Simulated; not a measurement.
**NaI, response to strain**

The reference is NaI in the rock salt structure (space group Fm-3m, No. 225).

```
NaI
1.0
    0.00000     3.26405     3.26405
    3.26405     0.00000     3.26405
    3.26405     3.26405     0.00000
Na I
1 1
Cartesian
  0.00000   0.00000   0.00000
  3.26405   3.26405   3.26405
```

Cartesian axes are those of the cell as printed.

Strains are applied to the cell and any free atomic positions relax; under biaxial strain the out-of-plane vector relaxes too.

Calculations: DFT with PBE, PAW potentials and a 420 eV plane-wave cutoff, no spin-orbit coupling.

Notes on the quantities. energy relative to the base: free energy F.

```csv
change,volume per atom,energy relative to the base,electron mass
base,34.78 Å³,0 meV/atom,0.27 mₑ (at Γ)
"biaxial strain −2.50 %, plane normal [111], relaxed out of plane",33.77 Å³,+3.8 meV/atom,"0.26 mₑ out of plane, 0.27 mₑ in plane (at Γ)"
"biaxial strain −2.08 %, plane normal [111], relaxed out of plane",33.94 Å³,…,"0.26 mₑ out of plane, 0.27 mₑ in plane (at Γ)"
"biaxial strain −1.67 %, plane normal [111], relaxed out of plane",34.11 Å³,+1.7 meV/atom,–
"biaxial strain −0.42 %, plane normal [111], relaxed out of plane",34.62 Å³,+0.1 meV/atom,0.27 mₑ (at Γ)
"biaxial strain +0.42 %, plane normal [111], relaxed out of plane",34.95 Å³,+0.1 meV/atom,0.27 mₑ (at Γ)
"biaxial strain +0.83 %, plane normal [111], relaxed out of plane",35.11 Å³,+0.4 meV/atom,0.27 mₑ (at Γ)
"biaxial strain +1.25 %, plane normal [111], relaxed out of plane",35.28 Å³,+0.8 meV/atom,0.27 mₑ (at Γ)
"biaxial strain +1.67 %, plane normal [111], relaxed out of plane",35.44 Å³,+1.5 meV/atom,0.27 mₑ (at Γ)
"biaxial strain +2.50 %, plane normal [111], relaxed out of plane",…,+3.3 meV/atom,–
```

Some entries are withheld; estimate them.


- biaxial strain −2.08 %, plane normal [111], relaxed out of plane, energy relative to the base: +2.6 meV/atom
- biaxial strain +2.50 %, plane normal [111], relaxed out of plane, volume per atom: 35.77 Å³

With I present, leaving out spin-orbit coupling can change the band edges. The levels and masses belong to the bands next to the band gap. Effective masses come from finite differences of ±0.01 Å⁻¹. No phonon test of stability was made.
